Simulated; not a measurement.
Structures of equal composition on the (100) surface of silicon: 1 pair of surface atoms bonded, C on one of 2 surface atoms, Cl on every dangling bond; 1 pair of surface atoms bonded, C on one of 2 atoms under the surface, Cl on every dangling bond. The slabs share one bottom face, and each structure is named by its start. These are constructed structures in small cells; real faces may alloy, dewet or reconstruct in larger ones, and not all known structures of the face are among them. Slabs of about 16 Å, Fermi-Dirac smearing of 0.025 eV. Bottom of the slabs: built like the top, H on every dangling bond, free. Relaxed from the named starts with such symmetry as they have, on meshes of like density; energies extrapolated to zero smearing; spin only where a row says so; no spin-orbit coupling, no U. Brackets mark spin-polarised runs, whose order is one that fits the cell. Where a second, spin-polarised start was run, the lower counts.

Calculation: PBE (plane waves to 420 eV, PAW).

Question: Order them by energy per 1x1 cell (lowest first) at the level PBE.

Answer: 1 pair of surface atoms bonded, C on one of 2 atoms under the surface, Cl on every dangling bond (0.000 eV (like top atoms buckled by 0.8 Å)), 1 pair of surface atoms bonded, C on one of 2 surface atoms, Cl on every dangling bond (0.630 eV)
